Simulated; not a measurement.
A periodic model of molten Si₁₄Pb₁₀O₃₈: The frame is taken from the liquid, at a set temperature of 1700 K (mean kinetic temperature of the stretch 1739 K), run with the CHGNet potential and a short-range wall. O atoms were pushed apart under 1.9 Å during the dynamics, to hinder bonds among them. The volume is set by the preparation, not predicted. It is a model cell: composition and starting density were chosen by hand, and all elements were melted together. The stretch lasted under a few ps.

```xyz
62
Lattice="9.9650 0.0000 0.0000 0.0000 9.9650 0.0000 0.0000 0.0000 9.9650" Properties=species:S:1:pos:R:3 pbc="T T T"
Si     7.9400     7.7898     9.2925
Si     9.8370     6.4625     4.0764
Si     8.1924     0.1895     0.0896
Si     0.1166     0.9330     3.5318
Si     7.4970     9.8388     3.1602
Si     0.7924     5.2381     6.5594
Si     7.8015     5.3498     7.5479
Si     2.4827     9.3311     3.7207
Si     9.0285     5.2801     0.3887
Si     0.0455     0.7146     7.8567
Si     0.4974     8.2377     5.9781
Si     2.0672     4.8857     9.7649
Si     8.8139     3.6597     3.1229
Si     0.6459     2.6899     5.6746
Pb     5.5301     8.8021     5.1937
Pb     6.2683     5.5725     2.4324
Pb     1.7290     8.1872     0.1968
Pb     4.4759     5.6543     7.0719
Pb     4.9908     8.9275     1.2713
Pb     5.8656     2.8258     0.3729
Pb     2.4283     6.0718     2.6825
Pb     3.1072     2.4245     7.5644
Pb     2.6408     2.3126     1.2416
Pb     5.5177     3.0095     4.4513
O      9.2111     7.6777     4.9985
O      8.0435     4.6079     9.0669
O      9.2985     8.5886     0.1029
O      7.9219     0.4112     1.6320
O      9.6633     9.2648     7.1550
O      1.1644     5.5764     4.8446
O      4.7353     6.4401     4.9142
O      1.6282     0.4982     8.2006
O      4.5872     1.2078     0.3115
O      0.4810     6.0636     9.8714
O      7.2238     3.4036     3.3424
O      7.9713     6.6646     0.6824
O      9.4672     2.2888     2.6783
O      7.9460     7.0741     7.8599
O      3.8265     9.8858     4.2022
O      9.0888     5.2243     6.4337
O      6.4158     4.7282     6.9509
O      3.1819     6.0373     0.0107
O      1.7116     4.8682     8.0513
O      1.2557     3.8537     0.7394
O      1.8772     3.6410     5.9713
O      6.2749     0.6935     4.0119
O      3.4558     3.3782     9.5415
O      8.9978     1.0359     9.0237
O      8.7856     4.2177     1.5988
O      1.3816     0.1093     2.8418
O      7.0241     8.2558     3.1042
O      0.6060     7.3935     2.8021
O      3.0081     8.3902     2.3395
O      8.8084     5.3671     3.7120
O      9.4872     3.3910     4.7036
O      4.8488     3.9969     2.2045
O      8.8192     0.0489     4.0092
O      1.1292     1.4142     4.7959
O      1.5607     8.6807     5.0111
O      1.0636     7.0771     7.1604
O      9.8789     2.2301     7.0480
O      6.9981     9.2555     9.3723
```

Level of theory: PBE, scalar-relativistic without spin-orbit coupling (plane waves to 420 eV, PAW). Sampling: the zone centre alone; Fermi-Dirac width 0.1 eV; no spin polarisation.

### Question
What static pressure (without the ions' kinetic part) does the frame have on this sampling and cutoff?

### Answer
1.65 GPa

### Question
What forces act on the atoms?

### Answer

| atom | Fx | Fy | Fz |
|---|---|---|---|
| Si1 | 2.85 | -0.12 | 3.47 |
| Si2 | 1.55 | 2.36 | -1.06 |
| Si3 | 2.21 | -4.21 | 1.09 |
| Si4 | 1.00 | 2.76 | 0.07 |
| Si5 | -2.84 | -0.81 | 0.71 |
| Si6 | 2.57 | 3.14 | 1.16 |
| Si7 | 1.74 | -0.53 | 0.10 |
| Si8 | -1.68 | -3.06 | -0.53 |
| Si9 | -0.72 | 0.95 | -0.81 |
| Si10 | 3.36 | 0.98 | -2.71 |
| Si11 | -4.19 | -2.46 | 5.93 |
| Si12 | -0.99 | 0.49 | -3.74 |
| Si13 | 0.10 | 2.39 | 4.42 |
| Si14 | -3.49 | -0.41 | -2.73 |
| Pb15 | 0.01 | -1.06 | 0.35 |
| Pb16 | 0.78 | 1.41 | 1.12 |
| Pb17 | -1.12 | -0.32 | -0.91 |
| Pb18 | -1.08 | 1.17 | -1.53 |
| Pb19 | 0.07 | 0.81 | 0.08 |
| Pb20 | 0.19 | 1.36 | 0.18 |
| Pb21 | 1.04 | -0.44 | 0.67 |
| Pb22 | 0.14 | -1.26 | 0.53 |
| Pb23 | 0.42 | -1.77 | 2.08 |
| Pb24 | -0.65 | -0.83 | -0.18 |
| O25 | 0.91 | -0.65 | 1.49 |
| O26 | 1.44 | 1.05 | -0.69 |
| O27 | -2.51 | 2.31 | -1.63 |
| O28 | -0.82 | 1.08 | -0.17 |
| O29 | -0.22 | -0.19 | -2.20 |
| O30 | -1.19 | 1.80 | 0.83 |
| O31 | 0.05 | -0.01 | 0.57 |
| O32 | 0.43 | 1.33 | 0.76 |
| O33 | -0.05 | -2.91 | 0.72 |
| O34 | -0.73 | -1.36 | 1.12 |
| O35 | -0.67 | 0.31 | -0.46 |
| O36 | -0.73 | -0.26 | -2.07 |
| O37 | 3.07 | -5.66 | -0.98 |
| O38 | -1.45 | -1.21 | -0.03 |
| O39 | 1.68 | 1.28 | 1.20 |
| O40 | -0.33 | -0.65 | 2.62 |
| O41 | 1.76 | 0.39 | 0.37 |
| O42 | -0.23 | 0.90 | 1.09 |
| O43 | -0.31 | -1.21 | -0.56 |
| O44 | -0.42 | 1.02 | 0.10 |
| O45 | 0.11 | 1.19 | 0.72 |
| O46 | 1.63 | 0.03 | -1.83 |
| O47 | -0.09 | 1.96 | -1.14 |
| O48 | -1.52 | 2.04 | 1.63 |
| O49 | -0.20 | 1.96 | -3.36 |
| O50 | -2.63 | 1.66 | -1.82 |
| O51 | -1.04 | 1.72 | -0.14 |
| O52 | -0.50 | -2.53 | 0.98 |
| O53 | 0.36 | -0.47 | 0.98 |
| O54 | -1.93 | -0.88 | -1.72 |
| O55 | 0.80 | -0.88 | 1.37 |
| O56 | -1.09 | -1.85 | 0.05 |
| O57 | 2.11 | 0.65 | 0.63 |
| O58 | -0.45 | -0.61 | -0.14 |
| O59 | 4.75 | 2.09 | -3.13 |
| O60 | -0.84 | -0.54 | -3.06 |
| O61 | -0.08 | -1.76 | 0.81 |
| O62 | -0.34 | -1.68 | -0.71 |
(forces in eV/Å)
